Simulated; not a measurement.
Start of a relaxation of (GaN)6/(InN)6 wurtzite (0001) superlattice on GaN -2.0%:

```xyz
24
Lattice="3.1538 0.0000 0.0000 -1.5769 2.7313 0.0000 0.0000 0.0000 34.7761" Properties=species:S:1:pos:R:3 pbc="T T T"
Ga     0.0000     1.8208     0.0000
N      0.0000     1.8208     1.9992
Ga     1.5769     0.9104     2.6586
N      1.5769     0.9104     4.6578
Ga     0.0000     1.8208     5.3171
N      0.0000     1.8208     7.3163
Ga     1.5769     0.9104     7.9757
N      1.5769     0.9104     9.9749
Ga     0.0000     1.8208    10.6342
N      0.0000     1.8208    12.6335
Ga     1.5769     0.9104    13.2928
N      1.5769     0.9104    15.2920
In     0.0000     1.8208    16.0701
N      0.0000     1.8208    18.4295
In     1.5769     0.9104    19.2076
N      1.5769     0.9104    21.5669
In     0.0000     1.8208    22.3450
N      0.0000     1.8208    24.7044
In     1.5769     0.9104    25.4825
N      1.5769     0.9104    27.8418
In     0.0000     1.8208    28.6199
N      0.0000     1.8208    30.9793
In     1.5769     0.9104    31.7574
N      1.5769     0.9104    34.1168
```

Computed with PBE (plane waves to 420 eV, PAW). Spin–orbit coupling is left out. Its k-point mesh 12×12×1, Fermi–Dirac width 0.01 eV.

Held fixed: cell quantities a, b, angles; free forces relaxed under 0.02 eV/Å.

### Question
What does it relax into, and how much energy is released?

### Answer
The energy falls by 2.444 eV, and the end has space group P3m1, which the start had and the run cannot lower.

```xyz
24
Lattice="3.1538 0.0000 0.0000 -1.5769 2.7313 0.0000 0.0000 0.0000 34.7347" Properties=species:S:1:pos:R:3 pbc="T T T"
Ga     0.0000     1.8208     0.0094
N      0.0000     1.8208     1.9625
Ga     1.5769     0.9104     2.6596
N      1.5769     0.9104     4.6107
Ga     0.0000     1.8208     5.3079
N      0.0000     1.8208     7.2589
Ga     1.5769     0.9104     7.9559
N      1.5769     0.9104     9.9071
Ga     0.0000     1.8208    10.6041
N      0.0000     1.8208    12.5558
Ga     1.5769     0.9104    13.2519
N      1.5769     0.9104    15.1754
In     0.0000     1.8208    16.1857
N      0.0000     1.8208    18.3031
In     1.5769     0.9104    19.3274
N      1.5769     0.9104    21.4405
In     0.0000     1.8208    22.4647
N      0.0000     1.8208    24.5788
In     1.5769     0.9104    25.6007
N      1.5769     0.9104    27.7193
In     0.0000     1.8208    28.7371
N      0.0000     1.8208    30.8627
In     1.5769     0.9104    31.8768
N      1.5769     0.9104    34.0497
```
